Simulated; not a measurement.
# PbTe: response to strain

The reference is PbTe in the rock salt structure (space group Fm-3m, No. 225; a = 6.4421 Å). Axes: x, y, z lie along the cube axes.

Strains are applied to the cell and any free atomic positions relax; under biaxial strain the out-of-plane vector relaxes too.

Calculations: PBEsol, scalar-relativistic without spin-orbit coupling.

Candidates:
(a) biaxial strain +0.83 %, plane normal [111], relaxed out of plane
(b) biaxial strain −0.83 %, plane normal [111], relaxed out of plane
(c) biaxial strain +0.42 %, plane normal [111], relaxed out of plane
(d) biaxial strain −0.42 %, plane normal [111], relaxed out of plane
(e) biaxial strain −2.50 %, plane normal [111], relaxed out of plane

Notes on the quantities. in-plane stress: mean in-plane stress (compression positive).

Q: Order them by in-plane stress, lowest first.

A: (a) biaxial strain +0.83 %, plane normal [111], relaxed out of plane (-0.5 GPa), (c) biaxial strain +0.42 %, plane normal [111], relaxed out of plane (-0.3 GPa), (d) biaxial strain −0.42 %, plane normal [111], relaxed out of plane (+0.3 GPa), (b) biaxial strain −0.83 %, plane normal [111], relaxed out of plane (+0.5 GPa), (e) biaxial strain −2.50 %, plane normal [111], relaxed out of plane (+1.6 GPa)

No phonon test of stability was made.
